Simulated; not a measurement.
Input and output of a self-consistent single point for a (001) slab of Zr (cut from a parent of space group no. 194; 4 atoms in the cell) (unnamed code).

Level of theory: LDA (PW92), default PAW files made with PBE (plane waves; the unnamed code).

The change in words: vacuum of 8 angstrom (first run: 10 Å). Reference geometry:
```yaml
crystal:
  lattice:
    - [3.21942, 0.00000, 0.00000]
    - [-1.60971, 2.78810, 0.00000]
    - [0.00000, 0.00000, 17.76890]
  atoms:
    - { symbol: Zr, position: [0.00022, 0.00443, 0.71649] }
    - { symbol: Zr, position: [0.00305, 0.99744, 0.42843] }
    - { symbol: Zr, position: [0.33019, 0.67052, 0.28261] }
    - { symbol: Zr, position: [0.66654, 0.32761, 0.57247] }
```

Reference input (self-consistent single point, DFT, LDA (PW92), plane waves, default PAW files made with PBE): basis.ecutwfc = 30.9 Ry; kpoints.mp_grid.grid = 7 7 1; hamiltonian.xc = lda; hamiltonian.pseudopotentials = {kind: paw} (the program's default PAW files); scf.occupations.method = gaussian; scf.occupations.width = 0.02 Ry. This run's input differs from it in these lines:

Unnamed-code input:
```diff
@@ -5,8 +5,8 @@
     - [-1.60971100, 2.78810200, 0.00000000]
-    - [0.00000000, 0.00000000, 17.76890000]
+    - [0.00000000, 0.00000000, 15.70958800]
   atoms:
-    - { symbol: Zr, position_ang: [-0.00643080, 0.01235408, 12.73125693] }
-    - { symbol: Zr, position_ang: [0.01394171, -0.00714591, 7.61276536] }
-    - { symbol: Zr, position_ang: [-0.01632247, 1.86948931, 5.02166883] }
-    - { symbol: Zr, position_ang: [1.61852578, 0.91340452, 10.17221549] }
+    - { symbol: Zr, position_ang: [-0.00643080, 0.01235408, 11.70958128] }
+    - { symbol: Zr, position_ang: [-1.59576929, 2.78095609, 6.59109903] }
+    - { symbol: Zr, position_ang: [-0.01632247, 1.86948931, 4.00000672] }
+    - { symbol: Zr, position_ang: [1.61852578, 0.91340452, 9.15055224] }
 basis:
```

Log, with long lists cut:

```
SCF iter   1: F=—  HF=-16307.672515 eV  |F-HF|=—  |Δ(HF+E_count)|=         —  Δρ=7.78e-3  dr2=1.09e0  ethr=1.77e-3  ⟨swp⟩=3.9  Hψ=6199  notcnv=0
all-band conjugate gradients solve this SCF's bands
automatic band count: the SCF goes on with 34 bands, as 29 were too few: the levels above may hold too much charge
preconditioner: auto → LDOS
SCF iter   2: F=—  HF=-16307.646077 eV  |F-HF|=—  |Δ(HF+E_count)|=   2.64e-2  Δρ=1.64e-3  dr2=1.21e-2  ethr=1.77e-3  ⟨swp⟩=1.0  Hψ=1050  notcnv=0
   [... lines left out ...]
SCF iter   4: F=—  HF=-16307.645329 eV  |F-HF|=—  |Δ(HF+E_count)|=   3.17e-4  Δρ=2.18e-4  dr2=5.84e-4  ethr=1.15e-5  ⟨swp⟩=1.0  Hψ=826  notcnv=0
SCF iter   5: F=—  HF=-16307.645313 eV  |F-HF|=—  |Δ(HF+E_count)|=   1.60e-5  Δρ=5.64e-5  dr2=3.44e-5  ethr=1.22e-6  ⟨swp⟩=1.2  Hψ=832  notcnv=0
SCF iter   6: F=—  HF=-16307.645312 eV  |F-HF|=—  |Δ(HF+E_count)|=   9.39e-7  Δρ=1.52e-5  dr2=1.13e-6  ethr=7.18e-8  ⟨swp⟩=1.6  Hψ=957  notcnv=0
SCF iter   7: F=-16307.645312 eV  HF=-16307.645312 eV  |F-HF|=3.10e-8  |Δ(HF+E_count)|=   1.34e-7  Δρ=4.43e-6  dr2=7.28e-8  ethr=2.08e-10  ⟨swp⟩=9.9  Hψ=3764  notcnv=0
SCF 1 converged in 7 iterations: F = -16307.645312 eV  dr2 = 7.28e-8
Free energy (F): -16307.645312 eV
Internal energy: -16307.339094 eV  (E = F + TS)
E sigma→0 (E₀):  -16307.492203 eV
Entropy (-TS):   -0.306218 eV (-76.554 meV/atom)
Fermi energy:    7.706020 eV
--- Forces (eV/Å), atoms counted from 1 ---
  atom   1  Zr     0.00639019    -0.00898168    -0.62174712
  atom   2  Zr    -0.01676966     0.00842587    -0.48975295
  atom   3  Zr     0.01257285    -0.00661058     0.65418510
  atom   4  Zr    -0.00219318     0.00716610     0.45729806
--- Stress (GPa, compression-positive) ---
       -6.117140      -0.055890      -0.005994
       -0.055890      -6.254458      -0.011775
       -0.005994      -0.011775      -4.357792
  P = ⅓ Tr σ = -5.5765 GPa (-55.765 kbar)
  The stress holds the Pulay correction. Without it, at fixed plane waves, as pw.x and ABINIT print it: P = -5.5859 GPa
```

The run converged in 7 iterations. Against the reference run the free energy falls by 1.3 meV/atom and the largest force goes from 0.668 to 0.654 eV/Å.

The starting cell was generated: these elements placed on a structure prototype, without a prior relaxation; its layers stack as in double hcp (ABAC), not as in zirconium's stable hcp phase (ABAB), so it is a hypothetical form of Zr. The slab is cut from that crystal, and its faces are unrelaxed. Its atoms were displaced at random.
